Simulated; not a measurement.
## GaSe under a change: 1 layer

Take GaSe in the beta-GaS type structure (space group P6_3/mmc, No. 194; a = 3.7536 Å, c = 16.1179 Å; layered, stacked along the Cartesian z axis) as the base.

One thing is altered: a free-standing slab of 1 layer (4 atoms, 4 a layer) is cut normal to the stacking axis, with 15 Å of vacuum and the in-plane cell relaxed.

Calculations: r2SCAN+rVV10, PAW, 500 eV (without spin-orbit coupling). k-mesh 10×10×1 (Γ-centred); smearing 0.05 eV (Fermi–Dirac), for the changed cell.

```json
[
 {"quantity": "layer's space group (with vacuum)", "base": "–", "changed": "P-6m2 (No. 187)", "shift": "–"},
 {"quantity": "shortest interatomic distance", "base": "2.431 Å", "changed": "2.432 Å", "shift": "+0.0002 Å"},
 {"quantity": "band gap", "base": "1.47 eV", "changed": "2.59 eV", "shift": "+1.12 eV"},
 {"quantity": "gap character", "base": "–", "changed": "indirect, K–Γ (79 % along) → Γ", "shift": "–"},
 {"quantity": "smallest direct gap", "base": "1.47 eV", "changed": "2.68 eV", "shift": "+1.21 eV"},
 {"quantity": "electron mass (in plane)", "base": "–", "changed": "0.17 mₑ (at Γ)", "shift": "–"},
 {"quantity": "excess energy per area of both faces (slab less bulk energy over the cell's area: twice a surface energy)", "base": "–", "changed": "0.24 J/m²", "shift": "–"},
 {"quantity": "in-plane lattice parameter a", "base": "3.754 Å", "changed": "3.749 Å", "shift": "-0.0041 Å"}
]
```

Final structure:

```yaml
crystal:
  lattice:
    - [3.74944, 0.00000, 0.00000]
    - [1.87472, 3.24711, 0.00000]
    - [0.00000, 0.00000, 19.74828]
  atoms:
    - { symbol: Se, position: [0.66667, 0.66667, 0.37962] }
    - { symbol: Ga, position: [0.33333, 0.33333, 0.43843] }
    - { symbol: Ga, position: [0.33333, 0.33333, 0.56157] }
    - { symbol: Se, position: [0.66667, 0.66667, 0.62038] }
```

Cost of the whole job for the changed cell (relaxation, final SCF and bands): around 4 core-minutes (rough).

The excess energy carries the mismatch between the slab's and the bulk's meshes. Masses are band curvatures over ±0.01 Å⁻¹ around the edge. Whether these cells are dynamically stable was not tested. Labels are those of the standard path for the cell's own space group.
